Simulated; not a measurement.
## MgI2 (1×1) on Bi2Se3 (1×1), started at parallel, shifted by (1/3,2/3) (MgI2 octahedral (1T); with Se of the lower layer towards I of the upper; facing atoms over hollows or bridges; layers strained to one cell)

Methods: PBE+D3(BJ) (plane waves to 420 eV, PAW); PBE+D3(BJ) with spin-orbit coupling (plane waves to 420 eV, PAW); HSE06 (plane waves to 420 eV, PAW). Geometries and values that name no level are of the first. Values not marked SOC have no spin–orbit coupling. Its k-point mesh 9×9×1, Fermi–Dirac width 0.01 eV. HSE06 ran on meshes of its own (6×6×1); its edges and gaps are taken over the mesh and over extra points off it, mostly where PBE has its edges. A dipole correction is on.

The gap between facing atomic planes comes out as 3.11 Å, the step of the vacuum level across the stack (top less bottom) is -0.18 eV and the in-plane strain of MgI2 against the same sheet relaxed alone is -0.2 %. The interaction energy of the frozen layers is -16.9 meV/Å², the interaction energy without the D3 term at this geometry is +3.0 meV/Å² and the PBE gap over the mesh and listed points off it is 0.94 eV, indirect (lowest direct gap 1.08 eV). The valence and conduction edges under the vacuum level of the lower face is 5.93 and 5.00 eV, the HSE06 gap at the same geometry is 1.46 eV and the PBE+SOC gap at the same geometry comes out as 0.42 eV. The valence and conduction offsets, upper less lower, from the shift of the potential inside the sheets is -0.57 and +2.13 eV and the pair of offsets from the separate layers' vacuum levels comes out as -0.38 and +2.32 eV. The alignment of the rigid sheets, which mixing between the layers can blur is type I (straddling).

```yaml
crystal:
  lattice:
    - [4.12556, 0.00000, 0.00000]
    - [-2.06278, 3.57284, 0.00000]
    - [0.00000, 0.00000, 31.90000]
  atoms:
    - { symbol: Se, position: [0.33333, 0.66667, 0.29042] }
    - { symbol: Bi, position: [0.66667, 0.33333, 0.33989] }
    - { symbol: Se, position: [0.00000, 0.00000, 0.40059] }
    - { symbol: Bi, position: [0.33333, 0.66667, 0.46116] }
    - { symbol: Se, position: [0.66667, 0.33333, 0.51057] }
    - { symbol: I, position: [0.00000, 0.00000, 0.60793] }
    - { symbol: Mg, position: [0.33333, 0.66667, 0.66052] }
    - { symbol: I, position: [0.66667, 0.33333, 0.71325] }
```
